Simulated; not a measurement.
Consider NaF in the rock salt structure (space group Fm-3m, No. 225).

```
NaF
1.0
    0.00000     2.35059     2.35059
    2.35059     0.00000     2.35059
    2.35059     2.35059     0.00000
Na F
1 1
Direct
  0.00000   0.00000   0.00000
  0.50000   0.50000   0.50000
```

Cartesian axes are those of the cell as printed.

Calculations: PBE, scalar-relativistic without spin-orbit coupling.

Strains are applied to the cell and any free atomic positions relax.

One change was made to it. Results:

The energy grows by 2.9 meV/atom; the band gap drops by 0.154 eV, from 6.09 eV to 5.93 eV.

### Question
Which of these changes matches the shifts?
(A) uniaxial strain ε_zz = +1.50 %
(B) uniaxial strain ε_zz = −2.50 %
(C) uniaxial strain ε_zz = −3.00 %
(D) uniaxial strain ε_zz = +3.00 %
(E) uniaxial strain ε_zz = +0.50 %

### Answer
D, uniaxial strain ε_zz = +3.00 %. For comparison, the band gap in the other runs: uniaxial strain ε_zz = +0.50 % gives 6.06 eV; uniaxial strain ε_zz = −2.50 % gives 6.22 eV; uniaxial strain ε_zz = +1.50 % gives 6.01 eV; uniaxial strain ε_zz = −3.00 % gives 6.24 eV.

Whether these cells are dynamically stable was not tested.
